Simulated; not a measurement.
**Al2CdS4: pressure series**

Base system: Al$_{2}$CdS$_{4}$ (space group I-4, No. 82; a = 5.521 Å, c = 10.154 Å).

Cell and atoms are relaxed at each pressure.

The values are results of PBEsol, PAW, 420 eV (spin-orbit coupling left out), not measurements.

```
pressure (GPa)  volume per atom (Å³/atom)
--------------  -------------------------
0                                  22.109
0.9                                21.645
2.1                                21.094
9                                  18.913
15                                 17.717
22.5                                    ?
30                                 15.813
```

Q: Fit the third-order Birch–Murnaghan form P(V) = (3B₀/2)[(V₀/V)^(7/3) − (V₀/V)^(5/3)]·[1 + (3/4)(B₀′ − 4)((V₀/V)^(2/3) − 1)] (squares taken in P) to the rows shown and predict the withheld row.

A: Least squares on the printed values gives V₀ = 22.116 Å³/atom, B₀ = 39.4 GPa, B₀′ = 4.8; this predicts 16.632 Å³/atom, and the run gives 16.636 Å³/atom, 0.004 higher.

Load acts through the strain it causes; cell and atoms are relaxed under it. Whether these cells are dynamically stable was not tested. No other phases were tried under pressure.
